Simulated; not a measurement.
Start of a relaxation of (Pb,Sn)Se alloy cell Pb5Sn3Se8 (rock salt start), prepared with a machine-learned potential:

```yaml
crystal:
  lattice:
    - [0.00000, 6.15376, 6.15376]
    - [6.15376, 0.00000, 6.15376]
    - [6.15327, 6.15327, 0.00049]
  atoms:
    - { symbol: Sn, position: [0.00000, 0.00000, 0.00000] }
    - { symbol: Pb, position: [0.00000, 0.00000, 0.50000] }
    - { symbol: Sn, position: [0.00000, 0.50000, 0.00000] }
    - { symbol: Pb, position: [0.00000, 0.50000, 0.50000] }
    - { symbol: Pb, position: [0.50000, 0.00000, 0.00000] }
    - { symbol: Pb, position: [0.50000, 0.00000, 0.50000] }
    - { symbol: Sn, position: [0.50000, 0.50000, 0.00000] }
    - { symbol: Pb, position: [0.50000, 0.50000, 0.50000] }
    - { symbol: Se, position: [0.25000, 0.25211, 0.24789] }
    - { symbol: Se, position: [0.24789, 0.25000, 0.75211] }
    - { symbol: Se, position: [0.25000, 0.75000, 0.24789] }
    - { symbol: Se, position: [0.24899, 0.74899, 0.75304] }
    - { symbol: Se, position: [0.75101, 0.25101, 0.24696] }
    - { symbol: Se, position: [0.75000, 0.25000, 0.75211] }
    - { symbol: Se, position: [0.75211, 0.75000, 0.24789] }
    - { symbol: Se, position: [0.75000, 0.74789, 0.75211] }
```

The numbers are results of PBE (plane waves to 420 eV, PAW), not measurements. Scalar-relativistic, without spin–orbit coupling. Its k-point mesh 4×4×4, Fermi–Dirac width 0.01 eV.

Held fixed: nothing of the cell; free forces relaxed under 0.03 eV/Å.

Task: What does it relax into, and how much energy is released?

Result: The energy falls by 0.020 eV, and the end has space group R-3m, which the start had and the run cannot lower.

```yaml
crystal:
  lattice:
    - [0.00000, 6.16025, 6.16025]
    - [6.16025, 0.00000, 6.16025]
    - [6.15832, 6.15832, 0.00193]
  atoms:
    - { symbol: Sn, position: [0.00000, 0.00000, 0.00000] }
    - { symbol: Pb, position: [0.00000, 0.00000, 0.50000] }
    - { symbol: Sn, position: [0.00000, 0.50000, 0.00000] }
    - { symbol: Pb, position: [0.00000, 0.50000, 0.50000] }
    - { symbol: Pb, position: [0.50000, 0.00000, 0.00000] }
    - { symbol: Pb, position: [0.50000, 0.00000, 0.50000] }
    - { symbol: Sn, position: [0.50000, 0.50000, 0.00000] }
    - { symbol: Pb, position: [0.50000, 0.50000, 0.50000] }
    - { symbol: Se, position: [0.24999, 0.25543, 0.24459] }
    - { symbol: Se, position: [0.24457, 0.25001, 0.75541] }
    - { symbol: Se, position: [0.24999, 0.74999, 0.24459] }
    - { symbol: Se, position: [0.24735, 0.74735, 0.75796] }
    - { symbol: Se, position: [0.75265, 0.25265, 0.24204] }
    - { symbol: Se, position: [0.75001, 0.25001, 0.75541] }
    - { symbol: Se, position: [0.75543, 0.74999, 0.24459] }
    - { symbol: Se, position: [0.75001, 0.74457, 0.75541] }
```
